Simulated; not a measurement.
The parent structure is GaN in the zinc blende structure (space group F-43m, No. 216; a = 4.549 Å). Axes: x, y, z lie along the cube axes.

Modification: uniaxial strain ε_xx = +1.91 %, all other strain components held at zero, atoms relaxed at fixed cell.

Levels (PAW, earlier PAW set): PBE (420 eV, no spin-orbit coupling); PBE+SOC (420 eV, spin-orbit coupling included).

The geometry is relaxed with PBE.

| Property | Result |
|---|---|
| PBE valence-band top at Γ | 0.00, 0.00, -0.09 eV |
| PBE lowest conduction level above the VBM at special points | Γ 1.39 eV; X 3.27 eV; M 3.39 eV; N 4.28 eV |
| PBE width of the top valence band | 3.44 eV |
| PBE gap character | direct at Γ |

With PBE+SOC at the same geometry, the valence-band top at Γ (three highest Kramers pairs, from the VBM) becomes 0.00, -0.01, -0.09 eV (PBE: 0.00, 0.00, -0.09 eV); the lowest conduction level above the VBM at special points becomes Γ 1.39 eV; X 3.27 eV; M 3.38 eV; N 4.28 eV (PBE: Γ 1.39 eV; X 3.27 eV; M 3.39 eV; N 4.28 eV); the width of the top valence band drops by 0.025 eV to 3.42 eV; the gap character is still direct at Γ.

Single points use the geometry relaxed with PBE. Differences between runs with and without spin-orbit coupling are approximate. No phonon test of stability was made. This is not the structure that GaN has at room temperature and ambient pressure. k-point labels follow each cell's own Brillouin zone.
